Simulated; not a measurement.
Defect: Nb vacancy in bcc Nb, neutral cell. These are PBE, PAW (plane waves to 420 eV) values and carry that method's errors.

Cell of 36 host sites held at the relaxed PBE lattice; a 2×2×3 k-point mesh shifted by half a step; Fermi-Dirac width 0.10 eV, spin-restricted; finite-size errors left in. Static, classical nuclei. Forms of the defect that were not tried may lie lower.

Barriers: single points on a 3×3×4 k-point mesh shifted by half a step at the bands' geometries (they differ from the bands' own by up to 0.15 eV, and are uncertain by about as much).

Relaxed starting cell (atoms counted from 1):

```
CELL_PARAMETERS angstrom
      9.93269     0.00000     0.00000
      0.00000     9.93269     0.00000
      0.00000     0.00000     6.62179
ATOMIC_POSITIONS crystal
  Nb 0.99954 0.00001 0.50165
  Nb 0.99965 0.33568 0.00154
  Nb 0.99964 0.33106 0.50153
  Nb 0.99959 0.66420 0.00110
  Nb 0.99961 0.66895 0.50111
  Nb 0.33528 0.00001 0.00155
  Nb 0.33057 0.00003 0.50149
  Nb 0.33101 0.33139 0.00144
  Nb 0.33297 0.33338 0.50142
  Nb 0.33092 0.66867 0.00113
  Nb 0.33290 0.66672 0.50112
  Nb 0.66378 0.99980 0.00128
  Nb 0.66844 0.99985 0.50136
  Nb 0.66836 0.33101 0.00138
  Nb 0.66632 0.33311 0.50129
  Nb 0.66831 0.66851 0.00100
  Nb 0.66618 0.66645 0.50108
  Nb 0.16137 0.16190 0.24825
  Nb 0.16153 0.16210 0.75525
  Nb 0.16742 0.50004 0.25265
  Nb 0.16749 0.50004 0.74991
  Nb 0.16122 0.83828 0.24784
  Nb 0.16150 0.83838 0.75473
  Nb 0.49957 0.16767 0.25286
  Nb 0.49963 0.16776 0.75007
  Nb 0.49963 0.49988 0.25101
  Nb 0.49967 0.49989 0.75129
  Nb 0.49952 0.83203 0.25258
  Nb 0.49956 0.83213 0.74977
  Nb 0.83775 0.16150 0.24822
  Nb 0.83779 0.16181 0.75477
  Nb 0.83179 0.49983 0.25262
  Nb 0.83187 0.49984 0.74975
  Nb 0.83755 0.83785 0.24787
  Nb 0.83762 0.83791 0.75449
```

End state 1 differs by these moves (Å; atoms that move under 0.08 Å are left out):

| atom | element | Δx | Δy | Δz |
|---|---|---|---|---|
| 1 | Nb | 0.06 | 0.06 | 0.02 |
| 2 | Nb | 0.06 | -0.06 | -0.02 |
| 6 | Nb | -0.06 | 0.06 | -0.03 |
| 18 | Nb | 0.06 | 0.06 | 0.02 |
| 19 | Nb | -1.55 | -1.55 | 1.60 |
| 23 | Nb | 0.06 | -0.06 | -0.03 |
| 31 | Nb | -0.06 | 0.06 | -0.02 |

Question: Predict the forward and backward barriers to end state 1 from PBE, PAW.

Answer: forward 0.60 eV, backward 0.60 eV; at the saddle point atom 19 has neighbours 6 Nb at 2.83, Nb at 3.50, Nb at 3.51, 2 Nb at 3.56, 2 Nb at 3.58 Å. The saddle point's order was not checked, and it lies on a symmetry element of the cell, where a band can be held.
